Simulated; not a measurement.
Base system: PbTiO₃ in the cubic perovskite structure (space group Pm-3m, No. 221; a = 3.9195 Å).

Calculations: PBEsol, no spin-orbit coupling, earlier PAW set.

For the base:

- Lattice parameter a = 3.920 Å
- Valley order = Γ 1.58 eV; a point along ⟨100⟩, about 0.1 Å⁻¹ from Γ 1.58 eV; X along ⟨100⟩ 1.58 eV; a point along ⟨111⟩, about 0.7 Å⁻¹ from Γ 2.61 eV
- Width of the top valence band = 1.33 eV

Now apply this change: cell and atoms relaxed at a pressure of 22.5 GPa.

### Question
What does the calculation give for the lattice parameter a after the change?

### Answer
The lattice parameter a falls by 0.123 Å, from 3.920 Å to 3.797 Å.

### Question
What happens to the valley order?

### Answer
The valley order (the lowest conduction-band minima on the path, energy above the VBM, named in the base's zone) becomes X along ⟨100⟩ 1.39 eV; a point along ⟨111⟩, about 0.7 Å⁻¹ from Γ 2.56 eV (base: Γ 1.58 eV; a point along ⟨100⟩, about 0.1 Å⁻¹ from Γ 1.58 eV; X along ⟨100⟩ 1.58 eV; a point along ⟨111⟩, about 0.7 Å⁻¹ from Γ 2.61 eV).

### Question
Estimate the effect on the mean gap deformation potential ΔEg/Δln V.

### Answer
The mean gap deformation potential ΔEg/Δln V amounts to +1.9 eV.

### Question
Estimate the effect on the width of the top valence band.

### Answer
The width of the top valence band goes up by 0.333 eV, from 1.33 eV to 1.67 eV.

With Pb present, leaving out spin-orbit coupling can change the band edges. Load acts through the strain it causes; cell and atoms are relaxed under it. Stability against distortions was not tested. No other phases were tried under pressure. All final runs are without spin polarisation. Many cubic perovskites are stable only at high temperature; tilts and polar distortions were not tested. This is not the structure that PbTiO3 has at room temperature and ambient pressure.
